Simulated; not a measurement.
An input (LDA (PAW; 420 eV plane waves; no spin-orbit coupling)):

Input:
```yaml
crystal:
  lattice:
    - [-1.5556947441, 1.5556947441, 1.5556947441]
    - [1.5556947441, -1.5556947441, 1.5556947441]
    - [1.5556947441, 1.5556947441, -1.5556947441]
  atoms:
    - { symbol: Mo, position: [0, 0, 0] }
basis: { ecutwfc: 420, ecutrho_ratio: 4, xc_grid: 2, fft_grid_basis: typed }
kpoints: { mp_grid: { grid: [21, 21, 21] } }
hamiltonian:
  xc: lda
  dispersion: none
  pseudopotentials: { kind: paw }
scf: { occupations: { method: fermi_dirac, width: 0.05 } }
relax: { f_tol: 0.01, max_steps: 60, cell: { stress_tol: 0.02, p_target: 0.9 } }
output: { forces: true, stress: true }
checkpoint: { write: state.ck, write_every: 1000 }
```

Q: Which symmetry and how many k-points will the program report, and about how many plane waves at Γ?

A: Space group Im-3m (ITA 229) with 48 operations, k-points 286 of 9261, and 321 plane waves at Γ.

Load acts through the strain it causes; cell and atoms are relaxed under it. Stability against distortions was not tested. All final runs are without spin polarisation. The input's cell is that of Mo in the bcc (W type) structure (space group Im-3m, No. 229) relaxed at zero pressure; the run then relaxes it under a pressure of 0.9 GPa.
